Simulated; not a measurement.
System: AlB2-type AlB2. Method: r²SCAN (PAW).

Numerical settings: plane-wave cutoff 600 eV, 24×24×20 k mesh (along the axes of the cell as run), Fermi–Dirac smearing of the program's default width, scalar-relativistic PAW data made under PBE.

Computed at the level's own relaxed cell.

Hill averages of the elastic tensor: K = 193.3 GPa, G = 121.9 GPa. Volume 8.455 Å³/atom, mean atomic mass 16.201 u.

### Question
Work out the density, the sound velocities of a polycrystal and the elastic Debye temperature, and Pugh's ratio at this level.

### Answer
ρ = 1.66054 × 16.201/8.455 = 3.182 g/cm³. v_l = √[(K + 4G/3)/ρ] = 10.575 km/s and v_t = √(G/ρ) = 6.189 km/s. The mean follows from 3/v_m³ = 1/v_l³ + 2/v_t³: v_m = 6.863 km/s. Θ_D = (ħ/k_B) v_m (6π²/V)^(1/3) = 76.38 K Å s/km × 6.863 × 1.9133 Å⁻¹ = 1003 K, counting all atoms of the cell. K/G = 1.59, to be set beside Pugh's rough bound of 1.75 between brittle and ductile metals.
